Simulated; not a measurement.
## Amorphous gallium oxide (Ga$_{28}$O$_{42}$)

A CHGNet melt-quench gave the starting glass, which DFT then relaxed. O atoms were pushed apart under 1.9 Å during the dynamics, to hinder bonds among them. The hot cell started wider than the set density and was brought back towards it in steps. It is the lowest in DFT energy of 2 quenches. It is a model cell: composition and starting density were chosen by hand, and all elements were melted together. No dispersion term was used.

Methods: PBE, scalar-relativistic without spin-orbit coupling; r2SCAN, scalar-relativistic without spin-orbit coupling; HSE06, scalar-relativistic without spin-orbit coupling. Geometry, pressure, stress and energy are those of the PBE run. Its sampling: a 2×2×2 Γ-centred mesh; Fermi-Dirac width 0.02 eV; no spin polarisation. Other functionals are single points at the zone centre (r2SCAN at 500 eV; exact exchange cut at the cell's faces), free to take moments where seeds were set. At PBE the levels at the filled edge of the gap are localised (band-tail or defect states), and the nearest spread-out levels lie 1.9 eV apart at the zone centre.

| Item | Value |
|---|---|
| Number of atoms in the cell | 70 |
| Density (held, not predicted) | 4.82 g/cm^3 |
| Volume per atom | 12.92 Å^3 |
| Pressure on a 2×2×2 Γ-centred mesh | -2.66 GPa |
| Largest force and stress component on that mesh (the relaxation ran on the zone centre alone) | 0.06 eV/Å and 2.8 GPa |
| Energy relative to beta Ga2O3 (lowest mix at this level among the phases computed, not always the ambient ones) | 0.126 eV/atom |
| Level gap on a 2×2×2 Γ-centred mesh (PBE) | 1.14 eV |
| Level gap at the zone centre (PBE) | 1.15 eV |
| Level gap at the zone centre (r2SCAN) | 1.64 eV |
| Level gap at the zone centre (HSE06) | 2.75 eV |

Bonds are counted up to Ga-Ga 2.68 Å, Ga-O 2.52 Å, O-O 1.58 Å. Two cations that share two anions don't count as bonded, nor two that share one unless they lie closer than Ga-Ga 2.61 Å.

```
Quantity                                                          Result
---------------------------------  -------------------------------------
Mean coordination of Ga by anions  4.57 (14 with 4, 12 with 5, 2 with 6)
Mean coordination of O              3.05 (2 with 2, 36 with 3, 4 with 4)
Mean Ga-O bond                     1.954 Å (spread 0.114 Å, 128 counted)
Bond angle at Ga                               mean 107.5°, spread 23.2°
```

Its density started from a set value of 4.82 g/cm³. The quench (nominally 88 K/ps over its main leg) was far faster than any real one, so the model tends to hold more defects than a real film. Values belong to this one cell and scatter from quench to quench. The volume was held where the preparation left it and the shape relaxed, at a PBE pressure of -2.7 GPa (tension). Stress components on the final sampling reach 2.8 GPa.
